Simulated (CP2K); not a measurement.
## Several settings converged on Bi₂Te₃ (R3m, 5 atoms in the cell)

```
CELL_PARAMETERS angstrom
     10.52558     0.00000     0.00000
      9.60512     4.30459     0.00000
      9.60512     2.05388     3.78299
ATOMIC_POSITIONS crystal
  Bi 0.40163 0.40163 0.40163
  Bi 0.60000 0.60000 0.60000
  Te 0.00000 0.00000 0.00000
  Te 0.21000 0.21000 0.21000
  Te 0.79000 0.79000 0.79000
```

Base method: CP2K with PBE, GPW, TZVP-MOLOPT-SR-GTH basis, GTH-PBE potentials (GTH_POTENTIALS).

Base settings: CUTOFF = 400 Ry; REL_CUTOFF = 50 Ry; SMEAR/METHOD = FERMI_DIRAC; ELECTRONIC_TEMPERATURE = 116.05 K; KPOINTS/SCHEME = MONKHORST-PACK 3 3 3; XC_FUNCTIONAL = PBE; Bi/BASIS_SET = TZVP-MOLOPT-SR-GTH; Bi/POTENTIAL = GTH-PBE-q5; Te/BASIS_SET = TZVP-MOLOPT-SR-GTH; Te/POTENTIAL = GTH-PBE-q6.

Core times come from one kind of shared machine, to one figure; runs under 30 s give none.

**The k-point mesh**

Moved along: GAMMA_CENTERED.

The second cell is the first with its lattice scaled by 0.98.

Only quantities that move along the ladder and can be compared are tabulated.

| KPOINTS/SCHEME | free energy less the last step's (meV/atom) | energy of the compressed cell less the first (meV/atom) | pressure (GPa) | largest difference of a force vector from the last step's (eV/Å) | gap on the mesh (eV) |
|---|---|---|---|---|---|
| MONKHORST-PACK 2 2 2 | 239.92 | 81.19 | 4.40 | 0.799 | 0.258 |
| MONKHORST-PACK 3 3 3 | 8.02 | 50.42 | 2.18 | 0.155 | 0.305 |
| MONKHORST-PACK 5 5 5 | 0.22 | 49.10 | 2.09 | 0.040 | 0.292 |
| MONKHORST-PACK 6 6 6 | 0.32 | 49.30 | 2.11 | 0.019 | 0.290 |
| MONKHORST-PACK 8 8 8 | 0.00 | 49.34 | 2.11 | 0.000 | 0.288 |

Coarsest KPOINTS/SCHEME that holds the energy of the compressed cell less the first within 1 meV/atom of the last step, with all finer ones: MONKHORST-PACK 5 5 5; the step before is off by 1.1 meV/atom.

Coarsest KPOINTS/SCHEME that holds the free energy within 5 meV/atom of the last step, with all finer ones: MONKHORST-PACK 5 5 5; the step before is off by 8.0 meV/atom.

Coarsest KPOINTS/SCHEME that holds the pressure within 0.2 GPa of the last step, with all finer ones: MONKHORST-PACK 3 3 3; the step before is off by 2.3 GPa.

**Shifted k-point meshes**

Shifted meshes do not hold Γ, so a gap read on them misses any band edge there.

Only quantities that move along the ladder and can be compared are tabulated.

```csv
KPOINTS/SCHEME,free energy less the last step's (meV/atom),pressure (GPa),largest difference of a force vector from the last step's (eV/Å),gap on the mesh (eV)
MONKHORST-PACK 2 2 2,184.01,3.79,0.250,0.860
MONKHORST-PACK 4 4 4,-0.72,2.05,0.052,0.507
MONKHORST-PACK 6 6 6,0.28,2.11,0.019,0.400
MONKHORST-PACK 8 8 8,0.00,2.11,0.000,0.355
```

Coarsest KPOINTS/SCHEME that holds the pressure within 1 GPa of the last step, with all finer ones: MONKHORST-PACK 4 4 4; the step before is off by 1.7 GPa.

Coarsest KPOINTS/SCHEME that holds the free energy within 1 meV/atom of the last step, with all finer ones: MONKHORST-PACK 4 4 4; the step before is off by 180 meV/atom.

**The width of Fermi-Dirac smearing**

The mesh stays at the base's, so the ladder's end is converged at best in this setting alone.

Only quantities that move along the ladder and can be compared are tabulated.

| ELECTRONIC_TEMPERATURE | free energy less the last step's (meV/atom) | pressure (GPa) | largest difference of a force vector from the last step's (eV/Å) | core time / last (rough) |
|---|---|---|---|---|
| 11604.5 K | -789.85 | 6.43 | 0.750 | 1 |
| 5802.26 K | -129.89 | 2.98 | 0.191 | 0.9 |
| 2320.9 K | -6.21 | 2.19 | 0.036 | 1 |
| 1160.45 K | -0.65 | 2.17 | 0.012 | 1 |
| 232.09 K | 0.00 | 2.18 | 0.000 | 1 |

Widest ELECTRONIC_TEMPERATURE that holds the free energy within 5 meV/atom of the last step, with all finer ones: 1160.45 K; the step before is off by 6.2 meV/atom.

Widest ELECTRONIC_TEMPERATURE that holds the forces within 0.02 eV/Å: not settled: the last two steps still differ by 0.012 eV/Å, over half the tolerance, so the ladder does not show it.

Widest ELECTRONIC_TEMPERATURE that holds the pressure within 0.05 GPa of the last step, with all finer ones: 2320.9 K; the step before is off by 0.81 GPa.

On the base run: the starting cell has typed, rounded lattice constants, without a prior relaxation at this level. Its lattice was rescaled by up to half a per cent. One atom was moved a little off its site on purpose. Spin-orbit coupling is off. Values carry the incompleteness of an atom-centred basis.
